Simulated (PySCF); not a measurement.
PySCF 2.14.0, CCSD(T) (frozen core)/cc-pvdz: Se(Cl)4 (Cl[Se](Cl)(Cl)Cl), 5 atoms. The geometry is a generated start, not checked to be a minimum at this level.

```json
{
  "basis": "cc-pvdz",
  "two_electron_scheme": "exact four-centre integrals",
  "frozen_core": "true",
  "mol.max_memory": "7000 MB",
  "mf.init_guess": "minao (default)",
  "mf.DIIS": "CDIIS (default)",
  "mf.diis_space": "8 (default)",
  "mf.conv_tol": "1e-09 (default)",
  "basis functions (reference run)": "99"
}
```

```xyz
5

Se    -0.0002    -0.0063     0.5272
Cl     1.0553    -1.3248    -0.7582
Cl     1.8188     1.4446     0.5055
Cl    -1.0428     1.3283    -0.7477
Cl    -1.8311    -1.4418     0.4733
```

Differences are taken against the run with all virtual orbitals; no run here is proven converged. Single runs; times are not shown.

Settings tried, all else as in the reference:
- FNO threshold = 0.001
- FNO threshold = 0.003
- FNO threshold = 0.0003

### Question
Which of these stay within 0.10 meV/atom in energy of the reference run?

### Answer
Within it: FNO threshold = 0.0003. Outside: FNO threshold = 0.001; FNO threshold = 0.003.

```
setting                 frozen orbitals (core included)  energy against the reference
----------------------  -------------------------------  ----------------------------
the reference                                         —                             —
FNO threshold = 0.0003                               34          under 0.001 meV/atom
FNO threshold = 0.001                                37                 +9.3 meV/atom
FNO threshold = 0.003                                40                  +23 meV/atom
```

Total energies are compared; such shifts often cancel in part in energy differences. The 34 frozen orbitals at FNO threshold = 0.0003 are all core: no virtual orbital is dropped there, so that run repeats the reference and doesn't test the truncation. The FNO energies hold the MP2 energy of the dropped orbitals. Also tried and not ranked: FNO threshold = 0.0001 (same energy as a listed run); FNO threshold = 3e-05 (same energy as a listed run); FNO threshold = 1e-05 (same energy as a listed run); FNO threshold = 1e-06 (same energy as a listed run). The tolerance is a choice made for this comparison.
